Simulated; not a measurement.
The parent structure is TiB2 (space group P6/mmm, No. 191; a = 3.032 Å, c = 3.224 Å; relaxed with 0.1 eV smearing). Axes: x lies along a and z along c of the hexagonal cell.

The values are results of Kohn–Sham DFT with the PBE functional, run with PAW and 420 eV plane waves, no spin-orbit coupling, not measurements.

Before the change:

| Property | Value |
|---|---|
| Pressure | 0.0 GPa |
| Band gap | zero |
| Shortest interatomic distance | 1.751 Å |

Now apply this change: uniaxial strain ε_xx = +2.00 %, all other strain components held at zero, atoms relaxed at fixed cell.

**Question.** Predict the new pressure.

**Answer.** The pressure (mean of the normal stresses, compression positive) goes from zero to -5.1 GPa.

**Question.** How does this affect the band gap?

**Answer.** The band gap remains zero.

**Question.** What happens to the shortest interatomic distance?

**Answer.** The shortest interatomic distance grows by 0.003 Å, from 1.751 Å to 1.754 Å.

No phonon test of stability was made. The final runs are not spin-polarised.
